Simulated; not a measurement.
A structure of Hf-slab on hBN (a run towards one local minimum of the spacing) (the planes next to the gap being B/N below and Hf above; layers strained to one cell) off equilibrium:

```
CELL_PARAMETERS angstrom
      8.69080     0.00000     0.00000
     -4.34540     7.52646     0.00000
      0.00000     0.00000    28.60000
ATOMIC_POSITIONS crystal
  B  0.16667 0.66667 0.33217
  B  0.33333 0.00000 0.33217
  B  0.16667 0.16667 0.33217
  B  0.33333 0.50000 0.33217
  B  0.50000 0.83333 0.33217
  B  0.50000 0.33333 0.33217
  B  0.66667 0.66667 0.33217
  B  0.83333 0.00000 0.33217
  B  0.66667 0.16667 0.33217
  B  0.83333 0.50000 0.33217
  B  0.00000 0.83333 0.33217
  B  0.00000 0.33333 0.33217
  N  0.16667 0.50000 0.33217
  N  0.33333 0.83333 0.33217
  N  0.16667 0.00000 0.33217
  N  0.33333 0.33333 0.33217
  N  0.50000 0.66667 0.33217
  N  0.50000 0.16667 0.33217
  N  0.66667 0.50000 0.33217
  N  0.83333 0.83333 0.33217
  N  0.66667 0.00000 0.33217
  N  0.83333 0.33333 0.33217
  N  0.00000 0.66667 0.33217
  N  0.00000 0.16667 0.33217
  Hf 0.57143 0.85714 0.40559
  Hf 0.42857 0.14286 0.40559
  Hf 0.71429 0.57143 0.40559
  Hf 0.00000 0.00000 0.40559
  Hf 0.85714 0.28571 0.40559
  Hf 0.14286 0.71429 0.40559
  Hf 0.28571 0.42857 0.40559
  Hf 0.52381 0.61905 0.49301
  Hf 0.38095 0.90476 0.49301
  Hf 0.66667 0.33333 0.49301
  Hf 0.95238 0.76190 0.49301
  Hf 0.80952 0.04762 0.49301
  Hf 0.09524 0.47619 0.49301
  Hf 0.23809 0.19048 0.49301
  Hf 0.57143 0.85714 0.58042
  Hf 0.42857 0.14286 0.58042
  Hf 0.71429 0.57143 0.58042
  Hf 0.00000 0.00000 0.58042
  Hf 0.85714 0.28571 0.58042
  Hf 0.14286 0.71429 0.58042
  Hf 0.28571 0.42857 0.58042
  Hf 0.52381 0.61905 0.66783
  Hf 0.38095 0.90476 0.66783
  Hf 0.66667 0.33333 0.66783
  Hf 0.95238 0.76190 0.66783
  Hf 0.80952 0.04762 0.66783
  Hf 0.09524 0.47619 0.66783
  Hf 0.23809 0.19048 0.66783
```

Method: PBE+D3(BJ) (plane waves to 420 eV, PAW). Spin–orbit coupling is left out. Its k-point mesh 5×5×1, Fermi–Dirac width 0.05 eV. A dipole correction is on.

Problem. What forces act on the atoms (eV/Å, in the order given)?

Solution. 
```csv
atom,Fx,Fy,Fz
B1,0.548,-0.205,-2.557
B2,0.296,-0.572,-0.212
B3,0.252,0.283,0.266
B4,-0.097,0.577,-2.557
B5,-0.452,-0.372,-2.557
B6,0.064,0.300,1.387
B7,-0.643,0.030,-0.212
B8,-0.371,0.076,0.266
B9,-0.292,-0.095,1.387
B10,0.228,-0.205,1.387
B11,0.120,-0.360,0.266
B12,0.348,0.542,-0.212
N13,0.379,-0.194,-0.445
N14,-0.357,-0.231,-0.445
N15,-1.008,0.385,-0.798
N16,-0.641,0.370,-1.306
N17,-0.022,0.425,-0.445
N18,-0.567,-0.160,-2.466
N19,0.145,0.571,-2.466
N20,0.837,0.681,-0.798
N21,0.000,-0.740,-1.306
N22,0.422,-0.411,-2.466
N23,0.641,0.370,-1.306
N24,0.171,-1.065,-0.798
Hf25,0.605,0.294,2.894
Hf26,0.462,0.608,3.530
Hf27,0.296,-0.704,3.530
Hf28,0.000,0.000,0.724
Hf29,-0.758,0.096,3.530
Hf30,-0.557,0.377,2.894
Hf31,-0.048,-0.671,2.894
Hf32,-0.011,0.052,-0.107
Hf33,-0.039,-0.035,-0.107
Hf34,0.000,0.000,-0.409
Hf35,0.259,0.104,-0.282
Hf36,-0.040,-0.276,-0.282
Hf37,0.050,-0.016,-0.107
Hf38,-0.219,0.173,-0.282
Hf39,-0.009,0.033,0.754
Hf40,-0.009,0.023,0.780
Hf41,0.024,-0.003,0.780
Hf42,0.000,0.000,0.853
Hf43,-0.015,-0.019,0.780
Hf44,-0.024,-0.024,0.754
Hf45,0.033,-0.009,0.754
Hf46,-0.016,0.008,-0.764
Hf47,0.001,-0.017,-0.764
Hf48,0.000,0.000,-0.815
Hf49,0.012,-0.005,-0.793
Hf50,-0.010,-0.008,-0.793
Hf51,0.014,0.010,-0.764
Hf52,-0.002,0.013,-0.793
```
